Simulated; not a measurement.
The cell is silicon placed on the ST12 structure type, that of a metastable form of germanium.

# Evanescent states of Si (P4_32_12, 12 atoms a cell, 17.6 Å³ an atom, 3 GPa at this level) along the normal of (001)

The numbers are results of r2SCAN (plane waves, PAW), not measurements.

The gap is the functional's own, uncorrected, and κ follows it; spin-orbit coupling is left out. Mid-gap means the computed energy nearest the middle.

Energies count from the valence-band top; κ is the least over a 6×6 mesh across the current.

```tsv
E (eV)	κ (1/Å)	where
0.04	0.081	Γ
0.12	0.093	Γ
0.20	0.103	Γ
0.28	0.111	Γ
0.36	…	Γ
0.44	…	Γ
0.52	…	Γ
0.60	…	Γ
0.68	…	Γ
0.76	…	Γ
0.84	…	Γ
0.92	…	Γ
1.00	…	Γ
1.08	0.090	Γ
1.16	0.077	Γ
1.24	0.061	Γ
1.32	0.037	Γ
```

**Question.** What belongs in the gaps?

**Answer.** 
- 0.36, κ (1/Å): 0.117
- 0.44, κ (1/Å): 0.122
- 0.52, κ (1/Å): 0.126
- 0.60, κ (1/Å): 0.128
- 0.68, κ (1/Å): 0.130
- 0.76, κ (1/Å): 0.124
- 0.84, κ (1/Å): 0.117
- 0.92, κ (1/Å): 0.110
- 1.00, κ (1/Å): 0.101
